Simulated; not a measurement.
Reference: SnO$_{2}$ (P4_2/mnm), PBE, rigid bands (plane waves, PAW, scalar-relativistic); axes and stresses refer to this cell.

```yaml
crystal:
  lattice:
    - [4.76912, 0.00000, 0.00000]
    - [0.00000, 4.76912, 0.00000]
    - [0.00000, 0.00000, 3.21204]
  atoms:
    - { symbol: Sn, position: [0.00000, 0.00000, 0.00000] }
    - { symbol: Sn, position: [0.50000, 0.50000, 0.50000] }
    - { symbol: O, position: [0.30627, 0.30627, 0.00000] }
    - { symbol: O, position: [0.69373, 0.69373, 0.00000] }
    - { symbol: O, position: [0.80627, 0.19373, 0.50000] }
    - { symbol: O, position: [0.19373, 0.80627, 0.50000] }
```

* **hole mass along z**: 2.0 mₑ
* **electron mass along z**: 0.181 mₑ
* **hole mass along x**: 1.45 mₑ

| Change | hole mass along z | electron mass along z | hole mass along x |
|---|---|---|---|
| biaxial stress in the c plane of -2 GPa (compression positive) | ? | 0.179 mₑ | 1.44 mₑ |
| biaxial stress in the c plane of -6 GPa (compression positive) | 2.3 mₑ | 0.177 mₑ | 1.44 mₑ |
| hydrostatic pressure of 12 GPa (compression positive) | ? | 0.20 mₑ | 1.40 mₑ |
| hydrostatic pressure of 4 GPa (compression positive) | 1.94 mₑ | 0.189 mₑ | 1.43 mₑ |
| uniaxial stress along c of -2 GPa (compression positive) | 1.98 mₑ | ? | 1.46 mₑ |
| uniaxial stress along c of 4 GPa (compression positive) | 2.1 mₑ | 0.187 mₑ | ? |

Problem. Some entries are withheld; supply them.

Solution. 
- biaxial stress in the c plane of -2 GPa (compression positive), hole mass along z: 2.1 mₑ
- hydrostatic pressure of 12 GPa (compression positive), hole mass along z: 1.82 mₑ
- uniaxial stress along c of -2 GPa (compression positive), electron mass along z: 0.177 mₑ
- uniaxial stress along c of 4 GPa (compression positive), hole mass along x: 1.42 mₑ

Masses are for dilute carriers at 300 K, harmonic means over directions unless an axis is named. Spin-orbit coupling is left out unless a row names it. Stresses and pressures are the targets of the relaxation.  The structure type is held under load, also where the real crystal would transform.
